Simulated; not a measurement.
H on the 1x1 (0001) surface of hexagonal WC (cut with top plane W), one in a 1x1 cell, energies for each (7.4 Å²). Energies are against ½ H2(g), without zero-point or thermal terms; each row is named by its start.

Level of theory: PBE (plane waves to 420 eV, PAW).

### Question
Which site binds most strongly?
A. top W
B. over C at depth 1.4 Å
C. hollow W-W-W

### Answer
C, hollow W-W-W. Adsorption energies: hollow W-W-W -0.67 eV; over C at depth 1.4 Å -0.45 eV; top W 0.48 eV.
